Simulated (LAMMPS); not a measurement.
Size series of Si (diamond structure), shape sphere, heated very fast in coarse temperature steps. The onsets of surface motion are therefore rough, and hold for this heating only.

Level of theory: classical MD, pair style tersoff/mod/c, file Si.tersoff.modc; code LAMMPS.

```json
[
 {"atoms": "87", "energy above bulk": "0.842 eV/atom", "surface mobile from": "1113 K"},
 {"atoms": "175", "energy above bulk": "0.621 eV/atom", "surface mobile from": "[?]"},
 {"atoms": "705", "energy above bulk": "0.402 eV/atom", "surface mobile from": "1316 K"}
]
```

What belongs in the gaps?


- 175, surface mobile from: 1164 K

Caution (2 of the 3 rows): the potential energy dips on heating as the particle rearranges, so no melting point is read from it. These are the two smaller particles. They had lost nearly all their diamond order before the listed onset, which thus marks motion in an already disordered particle, not on a crystal's surface. Their onsets, 1113 K and 1164 K, are neighbouring temperature steps, so the difference between them is not resolved.
